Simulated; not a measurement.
Spinel HgCr2O4, treated with BLYP (PAW).

Numerical settings: plane-wave cutoff 520 eV, 8×8×8 k mesh, Fermi–Dirac smearing 0.01 eV, spin-polarised with parallel moments, scalar-relativistic PAW data made under PBE.

Pressure at four volumes; x = ln(V/12.466 Å³). One pressure is withheld.

```json
[
 {"V (Å³/atom)": "11.967", "x": "-0.0409", "P (GPa)": "?"},
 {"V (Å³/atom)": "12.217", "x": "-0.0202", "P (GPa)": "3.12"},
 {"V (Å³/atom)": "12.466", "x": "0.0000", "P (GPa)": "0.01"},
 {"V (Å³/atom)": "12.965", "x": "0.0392", "P (GPa)": "-5.22"}
]
```

Task: Pass a parabola P(x) through the three rows shown, estimate the bulk modulus and its pressure derivative near zero pressure, and predict the withheld pressure.

Result: Slopes between the rows: (0.01 − (3.12))/(0.0000 − (-0.0202)) = -153.96 and (-5.22 − (0.01))/(0.0392 − (0.0000)) = -133.42 GPa. Their difference over the span 0.0594 is c = 20.54/0.0594 = 345.8 GPa, so P(x) = 3.12 + (-153.96)(x − (-0.0202)) + 345.8 (x − (-0.0202))(x − (0.0000)). At the middle row B = −dP/dx = −[-153.96 + 345.8 × 0.0202] = 147.0 GPa, and B′ = dB/dP = 2c/B = 4.7. At x = -0.0409 the parabola gives 6.60 GPa; the run gives 6.60 GPa. The Birch–Murnaghan fit to the energies at all volumes has B0 = 146 GPa and B′ = 4.7.

Note: the magnetic order was assumed, not searched for or taken from measurement; the volume lies 8 % above that of the published cell; functionals without U or exact exchange can leave correlated insulators metallic, so the missing gap need not be real.

Spin–orbit coupling is not included; it can open a gap where bands touch, and shift volumes and moduli.
